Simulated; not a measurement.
**What uniaxial strain ε_zz = +0.53 % does to WS2**

Base system: WS₂ in the 2H-MoS2 type structure (space group P6_3/mmc, No. 194; a = 3.170 Å, c = 12.493 Å; layered, stacked along the Cartesian z axis). Axes: x lies along a and z along c of the hexagonal cell.

Perturbation: the cell is stretched by 0.53 % along z with no lateral relaxation, atoms relaxed at fixed cell.

The values are results of r2SCAN+rVV10 (PAW, scalar-relativistic without spin-orbit coupling), earlier PAW set, not measurements. k-mesh 12×12×3 (Γ-centred); smearing 0.05 eV (Fermi–Dirac).

```json
[
 {"quantity": "space group", "base": "P6_3/mmc (No. 194)", "changed": "P6_3/mmc (No. 194)", "shift": "–"},
 {"quantity": "shortest interatomic distance", "base": "2.407 Å", "changed": "2.407 Å", "shift": "0.000 Å"},
 {"quantity": "energy relative to the base (free energy F)", "base": "0 meV/atom", "changed": "+0.1 meV/atom", "shift": "+0.1 meV/atom"},
 {"quantity": "pressure (mean of the normal stresses, compression positive)", "base": "0.00 GPa", "changed": "-0.11 GPa", "shift": "-0.11 GPa"},
 {"quantity": "band gap", "base": "1.13 eV", "changed": "1.16 eV", "shift": "+0.03 eV"},
 {"quantity": "gap character", "base": "indirect, Γ → K–Γ (47 % along)", "changed": "indirect, Γ → K–Γ (47 % along)", "shift": "–"},
 {"quantity": "smallest direct gap", "base": "1.90 eV", "changed": "1.90 eV", "shift": "0.00 eV"},
 {"quantity": "width of the top valence band", "base": "1.91 eV", "changed": "1.89 eV", "shift": "-0.02 eV"},
 {"quantity": "electron mass (principal values)", "base": "0.50, 0.52, 0.57 mₑ (off the special points)", "changed": "0.50, 0.53, 0.58 mₑ (off the special points)", "shift": "–"},
 {"quantity": "hole mass (principal values)", "base": "0.62, 0.62, 0.74 mₑ (at Γ)", "changed": "0.64, 0.64, 0.73 mₑ (at Γ)", "shift": "–"},
 {"quantity": "valence-band top at Γ (three highest levels, from the VBM)", "base": "0.00, -1.17, -1.71 eV", "changed": "0.00, -1.14, -1.74 eV", "shift": "–"},
 {"quantity": "stress (xx, yy, zz, yz, xz, xy; compression positive)", "base": "–", "changed": "(-0.05, -0.05, -0.24, 0.00, 0.00, 0.00) GPa", "shift": "–"}
]
```

Final structure:

```
CELL_PARAMETERS angstrom
      3.17029     0.00000     0.00000
     -1.58515     2.74556     0.00000
      0.00000     0.00000    12.55924
ATOMIC_POSITIONS crystal
  W  0.33333 0.66667 0.25000
  W  0.66667 0.33333 0.75000
  S  0.33333 0.66667 0.62552
  S  0.66667 0.33333 0.12552
  S  0.66667 0.33333 0.37448
  S  0.33333 0.66667 0.87448
```

Spin-orbit coupling, missing from the scalar runs, can matter with W. Effective masses come from finite differences of ±0.01 Å⁻¹. No phonon test of stability was made.
